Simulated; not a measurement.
Starting structure for Li on the 1x1 (111) surface of fcc Ag, one in a 2x2 cell, started at the site 'hollow Ag-Ag-Ag over Ag at depth 4.7 Å'.

```yaml
crystal:
  lattice:
    - [5.86677, 0.00000, 0.00000]
    - [-2.93338, 5.08077, 0.00000]
    - [0.00000, 0.00000, 26.50000]
  atoms:
    - { symbol: Ag, position: [0.16667, 0.33333, 0.36572] }
    - { symbol: Ag, position: [0.16667, 0.83333, 0.36572] }
    - { symbol: Ag, position: [0.66667, 0.33333, 0.36572] }
    - { symbol: Ag, position: [0.66667, 0.83333, 0.36572] }
    - { symbol: Ag, position: [0.33333, 0.16667, 0.45551] }
    - { symbol: Ag, position: [0.33333, 0.66667, 0.45551] }
    - { symbol: Ag, position: [0.83333, 0.16667, 0.45551] }
    - { symbol: Ag, position: [0.83333, 0.66667, 0.45551] }
    - { symbol: Ag, position: [0.00000, 0.00000, 0.54449] }
    - { symbol: Ag, position: [0.00000, 0.50000, 0.54449] }
    - { symbol: Ag, position: [0.50000, 0.00000, 0.54449] }
    - { symbol: Ag, position: [0.50000, 0.50000, 0.54449] }
    - { symbol: Ag, position: [0.16667, 0.33333, 0.63428] }
    - { symbol: Ag, position: [0.16667, 0.83333, 0.63428] }
    - { symbol: Ag, position: [0.66667, 0.33333, 0.63428] }
    - { symbol: Ag, position: [0.66667, 0.83333, 0.63428] }
    - { symbol: Li, position: [0.33333, 0.16667, 0.71881] }
```

The numbers are results of PBE (plane waves to 420 eV, PAW), not measurements.

Slab: 17 atoms, 7.1 Å thick at the start under the adsorbate (thin: gaps and levels are the slab's own); k 6x6x1, smearing 0.1 eV, dipole-corrected; 8 atoms held, the rest relaxed; symmetry of the start imposed; no spin, no spin-orbit, no U, no dispersion correction. Held atoms (counted from 1): 1, 2, 3, 4, 5, 6, 7, 8.

Which atoms move most when this structure relaxes, how far, and what energy is gained?

the energy falls by 0.063 eV. At the end it is bonded to 3 Ag. In PBE it is, or lies within 0.03 eV of, the lowest of the starts that converged. Moves over a fifth of the largest (Å, atoms counted from 1):

```
atom    Δx    Δy     Δz
----  ----  ----  -----
Li17  0.00  0.00  -0.23
Ag16  0.00  0.00   0.11
```

Path of the relaxation:

```json
[
 {"step": "1", "E − E_final (eV)": "0.063", "largest force component (eV/Å)": "0.445"},
 {"step": "2", "E − E_final (eV)": "0.002", "largest force component (eV/Å)": "0.055"},
 {"step": "3", "E − E_final (eV)": "0.000", "largest force component (eV/Å)": "0.018"}
]
```
